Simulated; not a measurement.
# ReB2 (P6₃/mmc, No. 194): lattice constant a by level of theory

No measured value is used here.

```tsv
level (code)	value (Å)
LDA	2.873
PBE	2.910
PBEsol	2.890
PBE-D3(BJ)	2.887
PBE-D4	2.888
r²SCAN	2.902
r²SCAN-D4	2.895
```

Density-functional levels without +SOC have no spin–orbit coupling. The program's density-functional and Hartree–Fock values are scalar-relativistic unless marked +SOC, with PAW data made under PBE.

The program is a code for electronic structure.
